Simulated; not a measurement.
The parent structure is YN in the rock salt structure (space group Fm-3m, No. 225; a = 4.856 Å). Axes: x, y, z lie along the cube axes.

It is then changed as follows: a pure shear with ε_xy = ε_yx = -0.0058; the atoms relax in the strained cell.

Levels (PAW): PBEsol (420 eV, without spin-orbit coupling); r2SCAN (500 eV, no SOC); HSE06 (420 eV, no spin-orbit coupling).

At the geometry relaxed with PBEsol, these levels gave the following band gaps, in shuffled order: (a) 0.51 eV, (b) 1.02 eV, (c) 0.05 eV.

**Question.** Match each gap to its level.

**Answer.** (a) r2SCAN; (b) HSE06; (c) PBEsol.

Single points use the geometry relaxed with PBEsol. HSE06 was sampled on its mesh, a few special points and the semilocal edge points, so its gap is an upper bound. Whether these cells are dynamically stable was not tested. The base started in Pnma and relaxed to Fm-3m at this level. The zero or small gap of YN can change with the level of theory.
